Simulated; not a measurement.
The reference is CuI in the zinc blende structure (space group F-43m, No. 216; a = 6.021 Å).

Perturbation: Cl replaces 75.0 % of the I, ordered in a cell of 8 atoms (starting symmetry Amm2) and fully relaxed.

The other end (x = 1) is CuCl in the zinc blende structure (space group F-43m, No. 216): 19.22 Å³/atom, gap 0.96 eV.

Levels (PAW, earlier PAW set): r2SCAN (500 eV, no spin-orbit coupling); HSE06 (420 eV, no spin-orbit coupling).

The geometry is relaxed with r2SCAN.

- r2SCAN band gap = 0.91 eV

Problem. Predict the band gap from HSE06.

Solution. The band gap increases by 1.17 eV to 2.08 eV.

Single points use the geometry relaxed with r2SCAN. Each cell is one ordered arrangement of few atoms, which overstates ordering effects compared with a random alloy. With I present, leaving out spin-orbit coupling can change the band edges. Whether these cells are dynamically stable was not tested. No Hubbard U is applied. All final runs are without spin polarisation.
